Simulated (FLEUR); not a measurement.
# A short convergence ladder for zinc-blende AlN with one atom displaced (R3m, 2 atoms in the cell)

```xyz
2
Lattice="0.0000 2.2010 2.2010 2.2010 0.0000 2.2010 2.2010 2.2010 0.0000" Properties=species:S:1:pos:R:3 pbc="T T T"
Al     0.0289     0.0289     0.0289
N      1.1005     1.1005     1.1005
```

Base method: FLEUR with PBEsol, all-electron FLAPW (FLEUR), scalar-relativistic valence.

Base settings: Kmax = 4.7 1/bohr; GmaxXC = 18.8 1/bohr; xcFunctional = PBEs; jspins = 1; l_soc = F; mode = hist; fermiSmearingEnergy = 0.00183747 Htr; mesh (inpgen div1-3) = 4 4 4; inpgen gamma flag = true; Gmax = 18.8 1/bohr.

**The setting Gmax**

Moved along: GmaxXC.

The mesh stays at the base's, so the ladder's end is converged at best in this setting alone.

Only quantities that move along the ladder and can be compared are tabulated; the gap is left out on so coarse a mesh.

```csv
Gmax,free energy less the last step's (meV/atom)
10.3 1/bohr,-0.84
11.8 1/bohr,-0.30
14.1 1/bohr,-0.35
16.4 1/bohr,-0.30
18.8 1/bohr,-0.18
21.2 1/bohr,-0.08
23.5 1/bohr,0.00
```

State of the free energy at the end of the ladder: still drifting one way, by 0.18 meV/atom over the last two steps, so the last step is no safe reference.

On the base run: the starting cell has typed, rounded lattice constants, without a prior relaxation at this level. Its lattice was rescaled by up to half a per cent. One atom was moved a little off its site on purpose, which lowers the symmetry of zinc blende to R3m. AlN's stable phase is wurtzite, not this one. Al's 2s and 2p states are treated as core, and up to 0.04 electrons of a core leak out of its sphere. Values depend on the basis (sphere radii, cutoffs, local orbitals), which need not be converged.
